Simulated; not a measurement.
A self-consistent single point of Ni3Pb2Se2 (R-3m, 7 atoms in the cell) with the unnamed code.

Level of theory: PBEsol+U, PAW files made with PBE (plane waves; the unnamed code).

```
CELL_PARAMETERS angstrom
      2.85635     1.64911     4.84348
     -2.85635     1.64911     4.84348
      0.00000    -3.29823     4.84348
ATOMIC_POSITIONS crystal
  Ni 0.00000 0.00000 0.50000
  Ni 0.50000 0.00000 0.00000
  Ni 0.00000 0.50000 0.00000
  Pb 0.00000 0.00000 0.00000
  Pb 0.50000 0.50000 0.50000
  Se 0.72264 0.72264 0.72264
  Se 0.27736 0.27736 0.27736
```

Reference input (self-consistent single point, DFT, PBEsol, plane waves, PAW files made with PBE): kpoints.mp_grid.grid = 4 4 4; hamiltonian.xc = pbesol; hamiltonian.pseudopotentials = {kind: paw} (the program's default PAW files); scf.occupations.method = gaussian; scf.occupations.width = 0.1 eV. This run's input differs from it in these lines:

Unnamed-code input:
```diff
@@ -19,2 +19,6 @@
   pseudopotentials: { paw: { folder: ./paw }, kind: paw }
+  hubbard:
+    sites:
+      - { species: Ni, l: d, u_eff: 4.0 }
+    projectors: ortho-atomic
 scf:
```

Output (repeated stretches shortened):

```
SCF iter   1: F=—  HF=-51797.869736 eV  |F-HF|=—  |Δ(HF+E_count)|=         —  Δρ=2.96e-1  dr2=1.21e2  ethr=3.10e-3  ⟨swp⟩=6.3  Hψ=3303  notcnv=0  defer=14
all-band conjugate gradients solve this SCF's bands
preconditioner: auto → Kerker (q_TF=auto, 2.646 Å⁻¹)
SCF iter   2: F=—  HF=-51783.864228 eV  |F-HF|=—  |Δ(HF+E_count)|=    1.40e1  Δρ=2.16e-1  dr2=2.74e1  ethr=3.10e-3  ⟨swp⟩=4.2  Hψ=2285  notcnv=0  defer=63
   [... lines left out ...]
SCF iter  13: F=—  HF=-51774.469103 eV  |F-HF|=—  |Δ(HF+E_count)|=   1.50e-7  Δρ=1.22e-5  dr2=1.63e-7  ethr=9.32e-10  ⟨swp⟩=2.0  Hψ=1091  notcnv=0  defer=66
SCF iter  14: F=-51774.469103 eV  HF=-51774.469103 eV  |F-HF|=3.40e-8  |Δ(HF+E_count)|=   2.06e-8  Δρ=6.03e-6  dr2=3.55e-8  ethr=8.77e-11  ⟨swp⟩=13.2  Hψ=4848  notcnv=0
the last iteration of the SCF fills more bands at one k-point than at another …
SCF 1 converged in 14 iterations: F = -51774.469103 eV  dr2 = 3.55e-8
Free energy (F): -51774.469103 eV
Internal energy: -51774.456789 eV  (E = F + TS)
E sigma→0 (E₀):  -51774.462946 eV
Entropy (-TS):   -0.012314 eV (-1.759 meV/atom)
Fermi energy:    11.851923 eV
--- Forces (eV/Å), atoms counted from 1 ---
  atom   1  Ni     0.00000000     0.00000000     0.00000000
  atom   2  Ni     0.00000000     0.00000000     0.00000000
  atom   3  Ni    -0.00000000     0.00000000     0.00000000
  atom   4  Pb    -0.00000000     0.00000000     0.00000000
  atom   5  Pb     0.00000000    -0.00000000    -0.00000000
  atom   6  Se    -0.00000000    -0.00000001     0.41907580
  atom   7  Se     0.00000000     0.00000001    -0.41907580
--- Stress (GPa, compression-positive) ---
       -5.127356       0.000000       0.000000
        0.000000      -5.127356       0.000000
        0.000000       0.000000      -5.744776
  P = ⅓ Tr σ = -5.3332 GPa (-53.332 kbar)
  The stress holds the Pulay correction. Without it, at fixed plane waves, as pw.x and ABINIT print it: P = -5.3733 GPa
Occupation matrices written to occupation_matrices
```

The run converged in 14 iterations. Against the reference run the pressure goes from -4.80 to -5.33 GPa and the largest force goes from 0.305 to 0.419 eV/Å.

The starting cell comes from a database of computed structures (which also holds hypothetical and non-ambient phases and stackings), without a prior relaxation at this level. Spin polarisation is off, so a magnetic state, if there is one, cannot be reached. The U value is a test value, and with U on an open shell several self-consistent states can exist. With a pressure of about -5 GPa the cell is away from its equilibrium volume at this level. The unnamed code's pressure includes its estimate of the finite-basis (Pulay) stress.
